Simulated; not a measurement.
Start from Ni in the fcc (Cu type) structure (space group Fm-3m, No. 225; a = 3.521 Å; ferromagnetic; relaxed with 0.1 eV smearing). Axes: x, y, z lie along the cube axes.

Level of theory: DFT with PBE, PAW potentials and a 420 eV plane-wave cutoff, scalar-relativistic without spin-orbit coupling, earlier PAW set.

Base values:

```
Property                         Value
-----------------------------  -------
Shortest interatomic distance  2.490 Å
Largest site moment            0.67 μB
```

One thing is altered: a pure shear with ε_xz = ε_zx = -0.0016, atoms relaxed at fixed cell.

Q: Estimate the effect on the stress.

A: The stress (xx, yy, zz, yz, xz, xy; compression positive) comes out as (0.0, 0.0, 0.0, 0.0, 0.4, 0.0) GPa.

Q: Predict the new largest site moment.

A: The largest site moment remains 0.67 μB.

The sheared cell is held at its imposed strain. Whether these cells are dynamically stable was not tested.
